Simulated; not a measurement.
Consider PbTiO3 (space group P4mm, No. 99; a = 3.842 Å, c = 4.487 Å).

All numbers come from DFT with r2SCAN, PAW potentials and a 500 eV plane-wave cutoff, without spin-orbit coupling.

Before the change:

| Item | Value |
|---|---|
| Lattice parameter a | 3.842 Å |
| Band gap | 2.15 eV |
| Smallest direct gap | 3.16 eV |

Modification: a negative pressure, −2 GPa.

Q: Estimate the effect on the lattice parameter a.

A: The lattice parameter a decreases by 0.0115 Å to 3.830 Å.

Q: Estimate the effect on the band gap.

A: The band gap goes up by 0.10 eV (2.15 eV → 2.25 eV).

Q: Estimate the effect on the smallest direct gap.

A: The smallest direct gap grows by 0.19 eV to 3.35 eV.

Spin-orbit coupling, missing from the scalar runs, can matter with Pb. Load acts through the strain it causes; cell and atoms are relaxed under it. Stability against distortions was not tested. All final runs are without spin polarisation.
